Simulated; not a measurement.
# Input and output of a self-consistent single point for SiS₂ (Ibam, 6 atoms in the cell) (unnamed code)

Level of theory: LDA (PW92), default PAW files made with PBE (plane waves; the unnamed code).

The input file:

Unnamed-code input:
```yaml
crystal:
  lattice:
    - [-2.860317, 4.885898, 2.760483]
    - [2.860317, -4.885898, 2.760483]
    - [2.860317, 4.885898, -2.760483]
  atoms:
    - { symbol: Si, position_ang: [0.000000, -0.000000, 4.140724] }
    - { symbol: Si, position_ang: [0.000000, 0.000000, 1.380241] }
    - { symbol: S, position_ang: [1.707952, 3.759699, 2.760483] }
    - { symbol: S, position_ang: [1.152365, 1.126199, -0.000000] }
    - { symbol: S, position_ang: [1.707952, 6.012097, -0.000000] }
    - { symbol: S, position_ang: [1.152365, -1.126199, 2.760483] }
basis:
  ecutwfc: 420.0
kpoints:
  mp_grid:
    grid: [6, 6, 6]
hamiltonian:
  xc: lda
  pseudopotentials:
    kind: paw
scf:
  occupations:
    method: fermi_dirac
    width: 0.01
output:
  forces: true
  eigenvalues: true
  stress: true
```

The program printed (abridged):

```
WARN dft: RAYON_NUM_THREADS=1 ignored (pool sized by the plan → 1); use --threads N
Pseudopotentials: kind: paw
Pseudopotential: Si, paw, valence charge 4
Pseudopotential: S, paw, valence charge 6
Crystal: 6 atoms, lattice volume = 154.313 Å³
Basis set: ecut = 420 eV, 3045 PW (Γ)
Bands: 22, of which v1, the nominal top of the filled ones, is band 16 counted from 1 (15 counted from 0)
Symmetry: 8 space group operations
Space group: Ibam (ITA 72), of the structure as read, at distance tolerance 5.4e-5 Å
k-points: 46 of 216
PAW frozen core: Si, regenerated for the run's functional, and the local potential with it
PAW frozen core: S, regenerated for the run's functional, and the local potential with it
Initial density: superposition of atomic densities (neutral atoms: chi_scale 0, normalization atom), corrected by the library's trained network
Initial wavefunctions: pseudopotential atomic-orbital guess
Eigensolver: davidson
Functional: x = slater, c = lda
SCF iter   1: F=—  HF=-4699.115958 eV  |F-HF|=—  |Δ(HF+E_count)|=         —  Δρ=4.81e-3  dr2=3.09e-2  ethr=1.77e-3  ⟨swp⟩=8.1  Hψ=6545  notcnv=0
all-band conjugate gradients solve this SCF's bands
preconditioner: auto → Resta (q_TF=auto, 2.099 Å⁻¹)
SCF iter   2: F=—  HF=-4699.109473 eV  |F-HF|=—  |Δ(HF+E_count)|=   6.49e-3  Δρ=2.55e-3  dr2=7.56e-3  ethr=9.64e-5  ⟨swp⟩=2.1  Hψ=1631  notcnv=0  defer=70
SCF iter   3: F=—  HF=-4699.107926 eV  |F-HF|=—  |Δ(HF+E_count)|=   1.55e-3  Δρ=4.20e-4  dr2=4.74e-4  ethr=2.36e-5  ⟨swp⟩=2.0  Hψ=1150  notcnv=0  defer=73
SCF iter   4: F=—  HF=-4699.107910 eV  |F-HF|=—  |Δ(HF+E_count)|=   1.57e-5  Δρ=9.76e-5  dr2=1.74e-5  ethr=1.48e-6  ⟨swp⟩=2.4  Hψ=1534  notcnv=0  defer=73
SCF iter   5: F=—  HF=-4699.107968 eV  |F-HF|=—  |Δ(HF+E_count)|=   5.77e-5  Δρ=2.23e-5  dr2=1.02e-6  ethr=5.43e-8  ⟨swp⟩=2.6  Hψ=1700  notcnv=0  defer=73
SCF iter   6: F=-4699.107968 eV  HF=-4699.107968 eV  |F-HF|=6.27e-9  |Δ(HF+E_count)|=   8.65e-7  Δρ=3.65e-6  dr2=3.65e-8  ethr=3.13e-10  ⟨swp⟩=10.6  Hψ=5300  notcnv=0
SCF 1 converged in 6 iterations: F = -4699.107968 eV  dr2 = 3.65e-8
SCF converged after 6 iterations
Free energy (F): -4699.107968 eV
Harris-Foulkes:  -4699.107968 eV  (|F-HF|=6.27e-9)
Internal energy: -4699.107968 eV  (E = F + TS)
E sigma→0 (E₀):  -4699.107968 eV
Fermi energy:    3.707943 eV
--- Per-component energies (eV) ---
  E_band       = -102.622976
  E_kinetic    = 516.137888
  E_local      = -925.482044  (includes V_loc(G=0)·N_el)
  E_nonlocal   = 170.337186
  E_hartree    = 305.401446
  E_xc         = -495.445205
  E_vxc        = -446.312310  (∫ρ·V_xc dr)
  E_paw        = -3247.736833  (= ΣΔE_a)
  E_vpaw       = -28.105892  (= ΣTr[D̂ρ^β])
  E_aug_tail   = 0.000016  (compensation charges beyond the density's cutoff)
  E_ewald      = -1023.101875
  E_core_change = 0.781452  (= ΣΔE_core)
  E_smearing   = -0.000000  (= −TS)
  E_closure    = -0.000000  (closes the sum)
  Σ components = -4699.107968   (vs F -4699.107968, Δ=0.00e0)
--- Forces (eV/Å), atoms counted from 1 ---
  atom   1  Si     0.00000000     0.00000000     0.00000000
  atom   2  Si     0.00000000     0.00000000     0.00000000
  atom   3  S     -0.17997699    -0.20062347     0.00000000
  atom   4  S      0.17997699     0.20062347     0.00000000
  atom   5  S     -0.17997699     0.20062347     0.00000000
  atom   6  S      0.17997699    -0.20062347     0.00000000
  max |Σ_I F_I| component: 2.78e-17 eV/Å
--- Stress (GPa, compression-positive) ---
        0.047790       0.000000       0.000000
        0.000000      -0.102509       0.000000
        0.000000       0.000000       0.060285
  P = ⅓ Tr σ = 0.0019 GPa (0.019 kbar)
  The stress holds the Pulay correction. Without it, at fixed plane waves, as pw.x and ABINIT print it: P = -0.0162 GPa
--- Band table (eV; the first three rows and the last of 46) ---
  k-point 0: bands = ["-12.3644", "-10.2257", "-9.6270", "-9.5148", "-5.3481", "-3.5710", "-2.4840", "-1.6638", "-1.5245", "-0.5093", "-0.4948", "0.3671", "0.6392", "1.4315", "1.5146", "1.8866", "5.8241", "6.0705", "6.3079", "7.6955", "8.2485", "8.5568"]
  k-point 1: bands = ["-12.3403", "-10.2271", "-9.6588", "-9.5458", "-5.3541", "-3.4804", "-2.4880", "-1.6212", "-1.5255", "-0.5379", "-0.4283", "0.5021", "0.5892", "1.0925", "1.4565", "2.0106", "6.0507", "6.3552", "6.3997", "7.4376", "7.9919", "8.2585"]
  k-point 2: bands = ["-12.2899", "-10.2282", "-9.7439", "-9.5895", "-5.3657", "-3.2954", "-2.4607", "-1.6459", "-1.4020", "-0.6192", "-0.2144", "0.4282", "0.4733", "0.7759", "1.3594", "2.2140", "6.3240", "6.6683", "6.8544", "7.0265", "7.6034", "8.2300"]
  k-point 45: bands = ["-12.2377", "-10.2455", "-9.8081", "-9.6639", "-5.4653", "-3.0865", "-2.1049", "-1.3444", "-1.2328", "-0.0360", "0.0138", "0.0892", "0.2818", "0.3540", "0.8480", "2.1287", "5.1657", "6.2385", "6.4317", "7.1679", "7.2514", "8.2098"]
```

The run converged in 6 iterations.

The starting cell comes from a database of computed structures (which also holds hypothetical and non-ambient phases and stackings), without a prior relaxation at this level. Its lattice was rescaled by up to half a per cent. The unnamed code's pressure includes its estimate of the finite-basis (Pulay) stress.
